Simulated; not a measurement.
Step 2 of the relaxation of S interstitial in zinc-blende ZnS, charge 0: positions (Å) and forces (eV/Å). Method: PBE, PAW (plane waves to 420 eV). 2×2×2 shifted k-points, no spin polarisation. The relaxation began from the geometry relaxed at the charge before, with small random moves. Other starts of this defect can end lower.

```
65
Lattice="10.8872 0.0000 0.0000 0.0000 0.0000 -10.8872 0.0000 10.8872 0.0000" Properties=species:S:1:pos:R:3:forces:R:3 pbc="T T T"
Zn     0.1390    -0.0652     0.0943   -0.0987   -0.2678    0.2220
Zn     0.1551     2.7976    -2.7883   -0.0938    0.2357   -0.2338
Zn     2.5663     2.8000     0.0279    0.1343    0.2391    0.3935
Zn     2.5891    -0.0868    -2.8004   -0.0166   -0.1370   -0.1440
S      1.3680     4.4014    -1.3673   -0.0937   -0.0485    0.0086
S      1.3508     1.3524    -4.3752    0.1309    0.0649    0.0286
S      4.1230     1.3441    -1.3730   -0.5506    0.0666   -0.0591
S      4.0715     4.0944    -4.0936   -0.0098   -0.0642    0.0440
Zn    -0.0508     5.5615     0.0314    0.0024   -0.0319    0.0066
Zn    -0.0436     8.0690    -2.7529   -0.0356   -0.0218    0.0019
Zn     2.7564     8.0677     0.0174    0.0709   -0.0695    0.1148
Zn     2.7693     5.5603    -2.7565    0.0421    0.0337   -0.0443
S      1.3551     9.2334    -1.3491   -0.0496    0.0364   -0.1055
S      1.3549     6.8093    -4.1384    0.0144   -0.0206    0.0153
S      4.1722     6.8102    -1.3577   -0.0013   -0.0115   -0.0258
S      4.0817     9.5145    -4.0936   -0.0356    0.0249    0.0534
Zn    -0.0453    -0.0271    -5.5426   -0.0529   -0.0584   -0.0776
Zn    -0.0467     2.7400    -8.0643   -0.0564    0.0809    0.0749
Zn     2.7638     2.7455    -5.5499   -0.0061   -0.0037    0.0202
Zn     2.7694    -0.0384    -8.0607   -0.0156    0.0051    0.0125
S      1.3593     4.1302    -6.8037   -0.0246   -0.0242   -0.0044
S      1.3458     1.3506    -9.2162    0.1351   -0.0002   -0.0833
S      4.1695     1.3581    -6.8048    0.0100   -0.0159    0.0145
S      4.0674     4.0719    -9.5330   -0.0157   -0.0349   -0.0755
Zn    -0.0111     5.4452    -5.4512   -0.0072    0.0224   -0.0103
Zn    -0.0117     8.1524    -8.1531    0.0012   -0.0249    0.0213
Zn     2.7272     8.1516    -5.4580    0.0068   -0.0224   -0.0330
Zn     2.7280     5.4400    -8.1612    0.0023    0.0358    0.0130
S      1.3573     9.4706    -6.8037   -0.0035    0.0216    0.0089
S      1.3611     6.8039    -9.4718    0.0037    0.0147   -0.0135
S      4.0951     6.7977    -6.8097   -0.0148   -0.0057    0.0028
S      4.0723     9.5143    -9.5181    0.0137    0.0278   -0.0497
Zn     5.4243    -0.0071     0.0077    0.0362   -0.1974    0.1866
Zn     5.4327     2.7352    -2.7379   -0.0087    0.1306   -0.1442
Zn     8.1874     2.7305     0.0107   -0.0679    0.1765    0.1819
Zn     8.1921    -0.0082    -2.7237   -0.0865   -0.2086   -0.2299
S      6.8016     4.0606    -1.3597    0.0152   -0.1400    0.0070
S      6.8067     1.3559    -4.0590   -0.0164   -0.0036    0.1084
S      9.4769     1.3485    -1.3528    0.6377    0.0764    0.0468
S      9.5278     4.0803    -4.0797    0.0379   -0.0605    0.0291
Zn     5.4607     5.4180     0.0008   -0.0185    0.0223    0.0790
Zn     5.4663     8.1841    -2.7274    0.0219   -0.0163   -0.0370
Zn     8.1400     8.1850     0.0067   -0.0200   -0.0413    0.0119
Zn     8.1415     5.4161    -2.7244   -0.0096    0.0469   -0.0646
S      6.8051     9.5511    -1.3637   -0.0116    0.0812    0.0207
S      6.8027     6.8019    -4.0909   -0.0147   -0.0389    0.0315
S      9.4325     6.8038    -1.3668    0.0126    0.0401    0.0192
S      9.5315     9.5191    -4.0954   -0.0081    0.0002    0.0486
Zn     5.4661    -0.0110    -5.4214    0.0112   -0.0120   -0.0464
Zn     5.4593     2.7231    -8.1930   -0.0045    0.0537    0.0481
Zn     8.1390     2.7224    -5.4223    0.0092    0.0531   -0.0232
Zn     8.1362    -0.0084    -8.1895    0.0070   -0.0285    0.0637
S      6.8007     4.0853    -6.8062    0.0025   -0.0215   -0.0158
S      6.7994     1.3604    -9.5473    0.0305    0.0010   -0.1351
S      9.4323     1.3585    -6.8020   -0.0161   -0.0203   -0.0181
S      9.5355     4.0919    -9.5147    0.0032   -0.0263   -0.0567
Zn     5.4390     5.4347    -5.4457    0.0362    0.0492   -0.0174
Zn     5.4401     8.1621    -8.1696    0.0141   -0.0132    0.0180
Zn     8.1606     8.1610    -5.4397    0.0003    0.0021   -0.0235
Zn     8.1641     5.4417    -8.1674   -0.0303   -0.0011    0.0224
S      6.8019     9.5128    -6.8050   -0.0068    0.0281   -0.0023
S      6.7999     6.7985    -9.5208    0.0023    0.0025   -0.0266
S      9.5071     6.7990    -6.8017    0.0196    0.0026    0.0038
S      9.5190     9.5133    -9.5163    0.0649    0.0685   -0.0607
S      1.3505     1.3599    -1.3499   -0.0284   -0.0512   -0.1215
```

The cell's energy here lies 2.23 eV above the relaxed end, reached after 22 steps.
